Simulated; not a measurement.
A computed series for TiN: pressure series

The parent structure is TiN in the rock salt structure (space group Fm-3m, No. 225; a = 4.233 Å).

Cell and atoms are relaxed at each pressure.

Method: plane-wave PAW DFT at the r2SCAN level (unnamed code 500 eV), scalar-relativistic without spin-orbit coupling.

Notes on the quantities. enthalpy: H = E + PV relative to the base's energy.

| variant | lattice parameter a | enthalpy |
|---|---|---|
| base | 4.233 Å | – |
| pressure −2 GPa | ? | -0.12 eV/atom |
| pressure −1 GPa | 4.237 Å | -0.06 eV/atom |
| pressure 0.9 GPa | 4.228 Å | +0.05 eV/atom |
| pressure 2.1 GPa | 4.223 Å | +0.12 eV/atom |
| pressure 4.5 GPa | ? | +0.26 eV/atom |
| pressure 9 GPa | 4.192 Å | +0.52 eV/atom |
| pressure 15 GPa | 4.168 Å | +0.87 eV/atom |
| pressure 22.5 GPa | ? | +1.29 eV/atom |
| pressure 30 GPa | 4.114 Å | +1.70 eV/atom |

Q: Complete the table.

A: 
- pressure −2 GPa, lattice parameter a: 4.242 Å
- pressure 4.5 GPa, lattice parameter a: 4.212 Å
- pressure 22.5 GPa, lattice parameter a: 4.140 Å

Load acts through the strain it causes; cell and atoms are relaxed under it. Stability against distortions was not tested. No other phases were tried under pressure. The final runs are not spin-polarised. An odd electron count without spin: TiN.
